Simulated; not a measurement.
HfC, response to strain

Start from HfC in the rock salt structure (space group Fm-3m, No. 225; a = 4.607 Å; relaxed with 0.1 eV smearing). Axes: x, y, z lie along the cube axes.

Strains are applied to the cell and any free atomic positions relax; under biaxial strain the out-of-plane vector relaxes too.

Computed with PBEsol, scalar-relativistic without spin-orbit coupling.

Notes on the quantities. in-plane stress: mean in-plane stress (compression positive).

```tsv
variant	shortest interatomic distance	in-plane stress
base	2.304 Å	–
biaxial strain −3.00 %, plane normal [001], relaxed out of plane	2.234 Å	+21.5 GPa
biaxial strain −2.50 %, plane normal [001], relaxed out of plane	2.246 Å	+17.4 GPa
biaxial strain −1.50 %, plane normal [001], relaxed out of plane	2.269 Å	+9.9 GPa
biaxial strain −1.00 %, plane normal [001], relaxed out of plane	2.280 Å	+6.4 GPa
biaxial strain −0.50 %, plane normal [001], relaxed out of plane	2.292 Å	+3.1 GPa
biaxial strain +0.50 %, plane normal [001], relaxed out of plane	2.299 Å	-2.9 GPa
biaxial strain +1.50 %, plane normal [001], relaxed out of plane	2.291 Å	-8.3 GPa
biaxial strain +2.50 %, plane normal [001], relaxed out of plane	2.282 Å	-13.1 GPa
biaxial strain +3.00 %, plane normal [001], relaxed out of plane	2.278 Å	[?]
```

Question: Fill in the withheld entry from the trend.

Answer: 
- biaxial strain +3.00 %, plane normal [001], relaxed out of plane, in-plane stress: -15.2 GPa

No phonon test of stability was made. The final runs are not spin-polarised.
